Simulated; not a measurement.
Band-edge transport in semiconductors and insulators: compounds that share space group Pm-3m and stoichiometry, the program with PBEsol with spin-orbit coupling, rigid bands; geometry: cell and atoms relaxed with PBEsol.

```
Compound  volume per atom (Å³)  band gap  electron conductivity mass  Seebeck coefficient, n-type 1e19 cm⁻³
--------  --------------------  --------  --------------------------  -------------------------------------
SrHfO3                    13.8   3.64 eV                     0.53 mₑ                              -281 μV/K
CsSnI3                    46.2   0.22 eV                     0.24 mₑ                                    [?]
CsPbCl3                   35.5   0.62 eV                         [?]                                    [?]
SrTiO3                    11.8   1.84 eV                     0.65 mₑ                              -391 μV/K
KTaO3                     12.7   2.00 eV                     0.45 mₑ                                    [?]
```

### Question
Complete the blanks.

### Answer

- CsSnI3, Seebeck coefficient, n-type 1e19 cm⁻³: -201 μV/K
- CsPbCl3, electron conductivity mass: 0.164 mₑ
- CsPbCl3, Seebeck coefficient, n-type 1e19 cm⁻³: -97 μV/K
- KTaO3, Seebeck coefficient, n-type 1e19 cm⁻³: -274 μV/K

Masses are for dilute carriers at 300 K, harmonic means over directions unless an axis is named. Seebeck coefficients are for the stated density at 300 K, with one relaxation time for all states and whether or not that doping can be reached.

CsPbCl3 (Pm-3m), CsSnI3 (Pm-3m), SrHfO3 (Pm-3m): a high-temperature phase held by its symmetry.

PBEsol with spin-orbit coupling makes the gaps of CsSnI3 and CsPbCl3 far too small. In CsSnI3 it probably inverts the order of the band edges, which leaves the electrons much heavier than the holes, so its mass and Seebeck coefficient here are this level's and not the real material's.
